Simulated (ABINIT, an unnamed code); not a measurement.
An ABINIT input for a self-consistent single point of the (001) slab of TiAl (cut from a parent of space group no. 123; 4 atoms in the cell) (DFT, PBE, plane waves, PAW (JTH v2.0 PBE PAW)):

```
# AlTi, JTH v2.0 PBE PAW
pp_dirpath "./"
pseudos "Ti.GGA_PBE-JTH.xml, Al.GGA_PBE-JTH.xml"
acell 5.4066236056 5.4066236056 37.9827392145
rprim
         1.0000000000    0.0000000000    0.0000000000
         0.0000000000    1.0000000000    0.0000000000
         0.0000000000    0.0000000000    1.0000000000
natom 4
ntypat 2
znucl 22 13
typat 1 1 2 2
xcart
         2.7175852891    2.7223485245   13.2635345510
         2.6256186216    2.7158497629   20.8696540442
         0.0757846431   -0.0744221739   17.1118697227
        -0.0123649482    0.0428420855   24.7204201112
ecut 30 Ha
pawecutdg 60 Ha
occopt 3
tsmear 0.00183747
nband 21
kptopt 1
ngkpt 8 8 1
nshiftk 1
shiftk 0 0 0
nstep 60
tolvrs 1.0e-08
diemac 10
prtwf 0
prtden 0
enunit 1
```

Task: Write the same calculation as an input for the unnamed code.

Result: This is the input that was run; spellings and numerical settings could be chosen otherwise.

Unnamed-code input:
```yaml
# AlTi
crystal:
  lattice:
    - [2.861062, 0.000000, 0.000000]
    - [0.000000, 2.861062, 0.000000]
    - [0.000000, 0.000000, 20.099600]
  atoms:
    - { symbol: Ti, position: [0.502640, 0.503521, 0.349199] }
    - { symbol: Ti, position: [0.485630, 0.502319, 0.549451] }
    - { symbol: Al, position: [0.014017, -0.013765, 0.450517] }
    - { symbol: Al, position: [-0.002287, 0.007924, 0.650833] }
kpoints:
  mp_grid:
    grid: [8, 8, 1]
hamiltonian:
  xc: pbe
  pseudopotentials:
    kind: paw
scf:
  occupations:
    method: fermi_dirac
    width: 0.05
output:
  forces: true
  eigenvalues: true
  stress: true
```

Basis settings and potentials, where a program has them, do not carry over. This input uses DFT, PBE, plane waves, default PAW files.

The starting cell comes from a database of computed structures (which also holds hypothetical and non-ambient phases and stackings), without a prior relaxation at this level. The slab is cut from that crystal, and its faces are unrelaxed. Its lattice was rescaled in the plane by a random factor within 2.5 % of one. For this run, on top of that: atoms moved at random.
